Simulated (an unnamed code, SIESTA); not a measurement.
One structure in several programs: LaAl (Cmcm, 8 atoms in the cell)

Self-consistent single point.

```xyz
8
Lattice="4.8323 -3.9768 0.0000 4.8323 3.9768 0.0000 0.0000 0.0000 5.8594" Properties=species:S:1:pos:R:3 pbc="T T T"
La     3.1179    -1.3067     4.3946
La     6.5467     1.3067     1.4649
La     3.1179     1.3067     1.4649
La     6.5467    -1.3067     4.3946
Al     4.8323     1.5774     4.3946
Al     4.8323    -1.5774     1.4649
Al     0.0000     0.0000     2.9297
Al     0.0000     0.0000     0.0000
```

Shared settings, as the unnamed code writes them: kpoints.mp_grid.grid = 3 3 4; magnetization.spin_orbit = true; scf.occupations.method = fermi_dirac; scf.occupations.width = 0.1 eV. Potentials and cutoffs stand in the table.

```tsv
code	model	pressure (GPa)	largest force (eV/Å)	cutoff
unnamed code	PBEsol with spin-orbit coupling, PAW files made with PBE	-4.61	0.085	default
SIESTA	GGA PBEsol with spin-orbit coupling, numerical atomic orbitals DZP, PseudoDojo PBEsol fully relativistic norm-conserving potentials (rewritten from UPF to PSML)	–	0.177	grid 300 Ry
```

Size of the force on each atom (eV/Å): Sizes of forces hide their directions.

| code | La1 | La2 | La3 | La4 | Al5 | Al6 | Al7 | Al8 |
|---|---|---|---|---|---|---|---|---|
| unnamed code | 0.085 | 0.085 | 0.085 | 0.085 | 0.049 | 0.049 | 0.000 | 0.000 |
| SIESTA | 0.177 | 0.177 | 0.177 | 0.177 | 0.014 | 0.014 | 0.000 | 0.000 |

A dash marks a value that a program does not give, or that is left out as unsure.

The spread over the programs that give each value: largest force within 0.092 eV/Å.

SIESTA uses small atom-centred bases, whose incompleteness enters pressures, forces and empty levels differently from a plane-wave cutoff.

The shared mesh is coarse (it stands for a supercell whose shortest vector is 19 Å), so the values are not converged in it.

The starting cell comes from a database of computed structures (which also holds hypothetical and non-ambient phases and stackings), without a prior relaxation at this level. Its lattice was rescaled by a random factor within 2.5 % of one.

Left out of this page: Elk (not drawn, or without a comparable value).

Keys are those of the unnamed code.
